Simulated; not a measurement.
## A computed series for BaH2: response to strain and stress

Take BaH₂ (space group P-3m1, No. 164; a = 4.089 Å, c = 3.502 Å) as the base. Axes: x lies along a and z along c of the hexagonal cell.

Atoms relax in every strained cell; under biaxial strain the out-of-plane vector relaxes, under stress the whole cell.

Computed with r2SCAN+rVV10/PAW, without spin-orbit coupling.

Candidates:
(a) biaxial strain +0.61 %, plane normal [001]
(b) biaxial strain +2.96 %, plane normal [001]
(c) 5 GPa uniaxial compression along z

Notes on the quantities. energy relative to the base: free energy F.

Order them by energy relative to the base, lowest first.

(a) biaxial strain +0.61 %, plane normal [001] (+0.3 meV/atom), (b) biaxial strain +2.96 %, plane normal [001] (+6.7 meV/atom), (c) 5 GPa uniaxial compression along z (+15 meV/atom)

Only the symmetry that the load breaks is released, and stability is untested. The base is a generated model structure; BaH2 need not exist in this form.
